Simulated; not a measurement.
```yaml
crystal:
  lattice:
    - [2.69386, 0.00000, 0.00000]
    - [-1.34693, 2.33295, 0.00000]
    - [0.00000, 0.00000, 35.35400]
  atoms:
    - { symbol: Ir, position: [0.33333, 0.66667, 0.25785] }
    - { symbol: Ir, position: [0.66667, 0.33333, 0.31993] }
    - { symbol: Ir, position: [0.00000, 0.00000, 0.38260] }
    - { symbol: Ir, position: [0.33333, 0.66667, 0.44580] }
    - { symbol: Ir, position: [0.66667, 0.33333, 0.50878] }
    - { symbol: Ir, position: [0.00000, 0.00000, 0.57143] }
    - { symbol: Ni, position: [0.66667, 0.33333, 0.62982], spin: 0.7 }
    - { symbol: Ni, position: [0.00000, 0.00000, 0.68367], spin: 0.7 }
    - { symbol: Ni, position: [0.33333, 0.66667, 0.73643], spin: 0.7 }
```

Method: PBE+D3(BJ) (plane waves to 420 eV, PAW). No spin–orbit coupling; the geometry lies near a switch of the D3 term's coordination numbers. Its k-point mesh 18×18×1, Fermi–Dirac width 0.05 eV. A dipole correction is on.

Question: Name the layers and their stacking, and give its binding.

Answer: Ni, three planes-slab (1×1) on fcc Ir, six planes-slab (1×1), started at parallel, shifted by (1/3,2/3) (facing atoms over hollows or bridges; layers strained to one cell; started ferromagnetic); the local minimum reached from a spacing of 2.3 Å, and another start can end elsewhere.
- step of the vacuum level across the stack (top less bottom) = -0.75 eV
- in-plane strain of Ni, three planes-slab against the same thin slab relaxed alone = +11.0 %
- interaction energy of the frozen layers = -342.7 meV/Å²
- interaction energy without the D3 term at this geometry = -248.9 meV/Å²
- work functions of the lower and upper faces = 5.49 and 4.74 eV
